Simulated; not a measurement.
PtSe2 under a change: pressure 75 GPa

The parent structure is PtSe2 in the CdI2 type structure (space group P-3m1, No. 164; a = 3.772 Å, c = 4.818 Å; layered).

Now apply this change: a hydrostatic pressure of 75 GPa.

Calculations: PBE-D3(BJ), PAW, 420 eV (without spin-orbit coupling). Γ-centred 14×14×10 mesh, Fermi–Dirac width 0.05 eV.

```csv
quantity,base,changed,shift
density,9.87 g/cm³,14.20 g/cm³,+4.33 g/cm³
lattice parameter a,3.772 Å,3.529 Å,-0.2439 Å
c/a ratio,1.277,1.085,-0.192
shortest interatomic distance,2.526 Å,2.348 Å,-0.178 Å
enthalpy H = E + PV relative to the base's energy,–,+7.38 eV/atom,–
band gap,zero,zero,–
```

Cost of the whole job for the changed cell (relaxation, final SCF and bands): about 120 core-seconds (a rough figure).

Load acts through the strain it causes; cell and atoms are relaxed under it. Whether these cells are dynamically stable was not tested. No other phases were tried under pressure. All final runs are without spin polarisation. The zero gaps come from overlapping bands in both cells; bulk PtSe2 at ambient pressure is indeed a semimetal.
